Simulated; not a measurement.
```
CELL_PARAMETERS angstrom
      3.15398     0.00000     0.00000
     -1.57699     2.73143     0.00000
      0.00000     0.00000    33.56000
ATOMIC_POSITIONS crystal
  S  0.66667 0.33333 0.25518
  Mo 0.33333 0.66667 0.30188
  S  0.66667 0.33333 0.34853
  S  0.66667 0.33333 0.45336
  Mo 0.33333 0.66667 0.49999
  S  0.66667 0.33333 0.54663
  S  0.66667 0.33333 0.65148
  Mo 0.33333 0.66667 0.69813
  S  0.66667 0.33333 0.74483
```

Levels used, each named beside its values: PBE+D3(BJ) (plane waves to 420 eV, PAW); PBE+D3(BJ) with spin-orbit coupling (plane waves to 420 eV, PAW). Geometries and values that name no level are of the first. Values not marked SOC have no spin–orbit coupling; the runs are not spin-polarised; PBE gaps are too small against experiment. Its k-point mesh 12×12×1, Fermi–Dirac width 0.01 eV. A dipole correction is on.

Problem. Name the layers and their stacking, and give its gap.

Solution. 3 layers of MoS2, started at parallel, no shift (MoS2 trigonal-prismatic (1H); facing S atop S, which symmetry holds and which is mostly a maximum against sliding).
The step of the vacuum level across the stack (top less bottom) is 0.00 eV and the PBE gap over the mesh and listed points off it is 1.38 eV, indirect (lowest direct gap 1.74 eV). The valence and conduction edges under the vacuum level of the lower face is 5.58 and 4.20 eV and the PBE+SOC gap at the same geometry is 1.35 eV.
